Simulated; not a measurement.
Consider C in the diamond structure (space group Fd-3m, No. 227; a = 3.572 Å). Axes: x, y, z lie along the cube axes.

The values are results of PBE (PAW, spin-orbit coupling left out), not measurements.

Strains are applied to the cell and any free atomic positions relax.

One change was made to it. Results:

The shortest interatomic distance rises by 0.010 Å (1.547 Å → 1.557 Å); the smallest direct gap decreases by 0.23 eV to 5.35 eV; the band gap drops by 0.29 eV to 3.84 eV.

Which change produced these results?
(A) uniaxial strain ε_zz = +2.50 %
(B) uniaxial strain ε_zz = +2.00 %
(C) uniaxial strain ε_zz = −2.00 %
(D) uniaxial strain ε_zz = −1.00 %

B, uniaxial strain ε_zz = +2.00 %. For comparison, the band gap in the other runs: uniaxial strain ε_zz = +2.50 % gives 3.77 eV; uniaxial strain ε_zz = −2.00 % gives 3.65 eV; uniaxial strain ε_zz = −1.00 % gives 3.89 eV.

Stability against distortions was not tested.
